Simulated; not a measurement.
# Response to strain in Hf

Base system: Hf in the hcp (Mg type) structure (space group P6_3/mmc, No. 194; relaxed with 0.1 eV smearing).

```xyz
2
Lattice="3.2040 0.0000 0.0000 -1.6020 2.7747 0.0000 0.0000 0.0000 5.0726" Properties=species:S:1:pos:R:3 pbc="T T T"
Hf     1.6020     0.9249     3.8044
Hf     0.0000     1.8498     1.2681
```

Cartesian axes are those of the cell as printed.

Strains are applied to the cell and any free atomic positions relax.

Method: PBE (PAW, spin-orbit coupling left out).

Candidates:
(a) uniaxial strain ε_xx = −1.50 %
(b) uniaxial strain ε_xx = −1.00 %
(c) uniaxial strain ε_xx = +2.00 %
(d) uniaxial strain ε_xx = +0.50 %

Notes on the quantities. energy relative to the base: free energy F.

Task: Order them by energy relative to the base, lowest first.

Result: (d) uniaxial strain ε_xx = +0.50 % (+0.3 meV/atom), (b) uniaxial strain ε_xx = −1.00 % (+1.3 meV/atom), (a) uniaxial strain ε_xx = −1.50 % (+2.9 meV/atom), (c) uniaxial strain ε_xx = +2.00 % (+4.7 meV/atom)

No phonon test of stability was made. All final runs are without spin polarisation.
